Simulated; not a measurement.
**How far PBE and r2SCAN part for Cr, tensor shear ε_xy = +1.54 %**

Take Cr in the bcc (W type) structure (space group Im-3m, No. 229; a = 2.849 Å; not spin-polarised; relaxed with 0.1 eV smearing) as the base. Axes: x, y, z lie along the cube axes.

(Cell as relaxed with PBE.)

Levels (PAW): PBE (420 eV, scalar-relativistic without spin-orbit coupling); r2SCAN (500 eV, no spin-orbit coupling).

Each level relaxes its own structure.

| base | PBE | r2SCAN |
|---|---|---|
| volume per atom | 11.56 Å³ | 11.33 Å³ |
| lattice parameter a | 2.849 Å | 2.830 Å |
| band gap | zero | zero |

Perturbation: a pure shear with ε_xy = ε_yx = 0.0154; the atoms relax in the strained cell.

| quantity | PBE | r2SCAN |
|---|---|---|
| pressure (mean of the normal stresses, compression positive) | 0.2 GPa | ? |
| shortest interatomic distance | 2.442 Å | ? |
| energy relative to the base (free energy F) | +3.4 meV/atom | ? |
| band gap | zero | ? |

### Question
Given the PBE results, estimate those of r2SCAN.

### Answer

- pressure (mean of the normal stresses, compression positive), r2SCAN: 0.2 GPa
- shortest interatomic distance, r2SCAN: 2.425 Å
- energy relative to the base (free energy F), r2SCAN: +3.6 meV/atom
- band gap, r2SCAN: zero

PBE's shortest interatomic distance lies 0.0162 Å above r2SCAN's (0.7 %); the two agree on the pressure and band gap. Neither level is exact; r2SCAN is the comparison here, not a measurement.

Whether these cells are dynamically stable was not tested. Starting moments died away, wholly or in part, for the base; another magnetic solution may exist. All final runs are without spin polarisation. Real Cr is antiferromagnetic at low temperature and ambient pressure, an order that this cell doesn't hold.
